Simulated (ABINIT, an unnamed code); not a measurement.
An ABINIT input for a self-consistent single point of CaCd2As2 (P-3m1, 5 atoms in the cell) (DFT, LDA (PW92), plane waves, PAW (JTH v2.0 LDA PAW)):

```
# Ca(CdAs)2, JTH v2.0 LDA PAW
pp_dirpath "./"
pseudos "Ca.LDA_PW-JTH.xml, Cd.LDA_PW-JTH.xml, As.LDA_PW-JTH.xml"
acell 4.3256018738 4.3256018738 7.0619390000 Angstrom
rprim
         1.0000000000    0.0000000068    0.0000000000
        -0.5000000059    0.8660254004    0.0000000000
         0.0000000000    0.0000000000    1.0000000000
natom 5
ntypat 3
znucl 20 48 33
typat 1 2 2 3 3
xred
         0.0000000000    0.0000000000    0.0000000000
         0.3333333333    0.6666666667    0.6332500000
         0.6666666667    0.3333333333    0.3667500000
         0.3333333333    0.6666666667    0.2376600000
         0.6666666667    0.3333333333    0.7623400000
ecut 544 eV
pawecutdg 1088 eV
pawxcdev 0
occopt 3
tsmear 0.00183747
nband 41
kptopt 1
ngkpt 7 7 4
nshiftk 1
shiftk 0 0 0
nstep 50
tolvrs 1.0e-10
prtwf 0
prtden 0
enunit 1
```

Question: Translate this input to the unnamed code.

Answer: This is the input that was run; spellings and numerical settings could be chosen otherwise.

Unnamed-code input:
```yaml
crystal:
  lattice:
    - [4.32560200, 0.00000000, 0.00000000]
    - [-2.16280100, 3.74608100, 0.00000000]
    - [0.00000000, 0.00000000, 7.06193900]
  atoms:
    - { symbol: Ca, position: [0.00000000, 0.00000000, 0.00000000] }
    - { symbol: Cd, position: [0.33333300, 0.66666700, 0.63325000] }
    - { symbol: Cd, position: [0.66666700, 0.33333300, 0.36675000] }
    - { symbol: As, position: [0.33333300, 0.66666700, 0.23766000] }
    - { symbol: As, position: [0.66666700, 0.33333300, 0.76234000] }
kpoints:
  mp_grid: { grid: [7, 7, 4] }
hamiltonian:
  xc: lda
  pseudopotentials: { paw: { folder: ./paw }, kind: paw }
scf:
  occupations: { method: fermi_dirac, width: 0.05 eV }
output:
  forces: true
  eigenvalues: true
  stress: true
```

Basis settings and potentials, where a program has them, do not carry over. This input uses DFT, LDA (PW92), plane waves, PAW files made with PBE. LDA parametrisations can differ slightly between programs.

The starting cell comes from a database of computed structures (which also holds hypothetical and non-ambient phases and stackings), without a prior relaxation at this level. For this run, on top of that: lattice scaled by 0.98.
